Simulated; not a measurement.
A periodic cell of Nb (bcc) whose third vector is tilted, so that it holds one planar fault; atoms relaxed along the normal.

```
CELL_PARAMETERS angstrom
      3.31117     0.00000     0.00000
      0.00000     4.68270     0.00000
      0.96576     1.36579    14.04809
ATOMIC_POSITIONS crystal
  Nb 0.73414 0.73414 0.91153
  Nb 0.23414 0.23414 0.91153
  Nb 0.97420 0.47420 0.08847
  Nb 0.47420 0.97420 0.08847
  Nb 0.92605 0.92605 0.25356
  Nb 0.42605 0.42605 0.25356
  Nb 0.87828 0.37828 0.41733
  Nb 0.37828 0.87828 0.41733
  Nb 0.83005 0.83005 0.58267
  Nb 0.33005 0.33005 0.58267
  Nb 0.78229 0.28229 0.74644
  Nb 0.28229 0.78229 0.74644
```

k-points: Γ-centred 12×9×3 mesh; occupations: Fermi-Dirac, 0.10 eV; spin polarisation not allowed. Scalar-relativistic, no spin-orbit coupling.

By how much is the crystal slipped, and what fault energy does PBE run with an electronic-structure code give against the unslipped cell?

On the {110} plane the upper crystal moved by 7/12 of 1/2<111>, a shift of (0.97, 1.37) Å; the fault energy is 655 mJ/m² at the held height of the stack.
